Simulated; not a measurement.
End structure of the (010) surface of C49 TiSi2 in its 1x1 cell (cut with top plane 2 Si, bottom plane 2 Si), outermost plane spacing 1.99 Å in the ideal cut (one of several cuts of this face), with 2 Si a cell over the bulk's ratio:

```
CELL_PARAMETERS angstrom
      3.54837     0.00000     0.00000
      0.00000     3.57896     0.00000
      0.00000     0.00000    30.00000
ATOMIC_POSITIONS crystal
  Si 0.00000 0.75000 0.27020
  Si 0.50000 0.25000 0.27269
  Ti 0.50000 0.75000 0.34224
  Si 0.00000 0.25000 0.35667
  Si 0.00000 0.75000 0.41241
  Ti 0.50000 0.25000 0.43370
  Si 0.50000 0.75000 0.49979
  Si 0.00000 0.25000 0.50021
  Ti 0.00000 0.75000 0.56630
  Si 0.50000 0.25000 0.58759
  Si 0.50000 0.75000 0.64333
  Ti 0.00000 0.25000 0.65776
  Si 0.00000 0.75000 0.72731
  Si 0.50000 0.25000 0.72980
```

Set-up: 14 atoms, Si10Ti4, 13.6 Å thick at the start; mesh 11x11x1; 0.1 eV smearing; dipole correction on; single point; on the structure that PBE left under its start's symmetry; no spin, no spin-orbit, no U.

### Question
What is the computed work function of the top face (r2SCAN, at the PBE geometry)?

### Answer
5.22 eV
